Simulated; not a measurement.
## Si (space group Cmcm, No. 63; a cell from a computed database, its experimental status unchecked)

```cif
data_Si24
_chemical_formula_sum 'Si24'
_space_group_name_H-M_alt 'Cmcm'
_space_group_IT_number 63
_space_group_name_Hall '-C 2c 2'
_cell_length_a 3.82505
_cell_length_b 10.69464
_cell_length_c 12.65255
_cell_angle_alpha 90.000
_cell_angle_beta 90.000
_cell_angle_gamma 90.000
loop_
_space_group_symop_operation_xyz
  'x, y, z'
  '-x, -y, -z'
  '-x, -y, z+1/2'
  'x, y, -z+1/2'
  'x, -y, -z'
  '-x, y, z'
  '-x, y, -z+1/2'
  'x, -y, z+1/2'
  'x+1/2, y+1/2, z'
  '-x+1/2, -y+1/2, -z'
  '-x+1/2, -y+1/2, z+1/2'
  'x+1/2, y+1/2, -z+1/2'
  'x+1/2, -y+1/2, -z'
  '-x+1/2, y+1/2, z'
  '-x+1/2, y+1/2, -z+1/2'
  'x+1/2, -y+1/2, z+1/2'
loop_
_atom_site_label
_atom_site_type_symbol
_atom_site_symmetry_multiplicity
_atom_site_Wyckoff_symbol
_atom_site_fract_x
_atom_site_fract_y
_atom_site_fract_z
_atom_site_occupancy
Si1 Si 8 f 0.00000 0.24300 0.55488 1
Si2 Si 8 f 0.00000 0.57122 0.15718 1
Si3 Si 8 f 0.00000 0.02881 0.59063 1
```
(The calculation used a cell of 12 atoms; values per cell refer to that cell.)

All numbers come from PBEsol, no spin-orbit coupling. Settings: 7×7×2 k-points, 0.05 eV Fermi–Dirac smearing.

```json
{
  "volume_per_atom": "21.57 Å³",
  "density": "2.16 g/cm³",
  "band_gap": "0.39 eV, indirect, Y → Γ–Y (75 % along)",
  "electron_mass": "0.13 mₑ along a, 0.33 mₑ along b, 2.3 mₑ along c",
  "hole_mass": "0.14 mₑ along a, 0.42 mₑ along b, 2.0 mₑ along c",
  "total_energy": "-621.399 eV/atom (σ→0; compares only within this code and set-up)"
}
```

Effective masses come from finite differences of ±0.01 Å⁻¹. No phonon test of stability was made. This is not the structure that Si has at room temperature and ambient pressure.
